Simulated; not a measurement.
The parent structure is CuI in the zinc blende structure (space group F-43m, No. 216; a = 6.021 Å). Axes: x, y, z lie along the cube axes.

Now apply this change: the symmetric strain tensor [-0.0091 0.0013 0.0074; 0.0013 0.0149 0.0011; 0.0074 0.0011 -0.0168]; the atoms relax in the strained cell.

Levels (PAW, earlier PAW set): r2SCAN (500 eV, no spin-orbit coupling); HSE06 (420 eV, spin-orbit coupling left out); HSE06+SOC (420 eV, with spin-orbit coupling).

One geometry, relaxed with r2SCAN, under each level:

The valence-band top lists the three highest levels at Γ (Kramers pairs under SOC), from the VBM.

```json
[
 {"level": "r2SCAN", "band gap": "1.67 eV", "lowest conduction level above the VBM at special points": "Γ 1.67 eV; R 2.49 eV; X 2.49 eV", "valence-band top at Γ": "0.00, -0.02, -0.06 eV"},
 {"level": "HSE06", "band gap": "…", "lowest conduction level above the VBM at special points": "…", "valence-band top at Γ": "–"},
 {"level": "HSE06+SOC", "band gap": "2.43 eV", "lowest conduction level above the VBM at special points": "Γ 2.43 eV; R 3.31 eV; X 3.31 eV", "valence-band top at Γ": "0.00, -0.05, -0.68 eV"}
]
```

### Question
Give the withheld HSE06 results.

### Answer

- HSE06, band gap: 2.65 eV
- HSE06, lowest conduction level above the VBM at special points: Γ 2.65 eV; R 3.52 eV; X 3.53 eV

Single points use the geometry relaxed with r2SCAN. Differences between runs with and without spin-orbit coupling are approximate. With I present, leaving out spin-orbit coupling can change the band edges. Whether these cells are dynamically stable was not tested. The runs without spin-orbit coupling are not spin-polarised. Labels are those of the standard path for the cell's own space group.
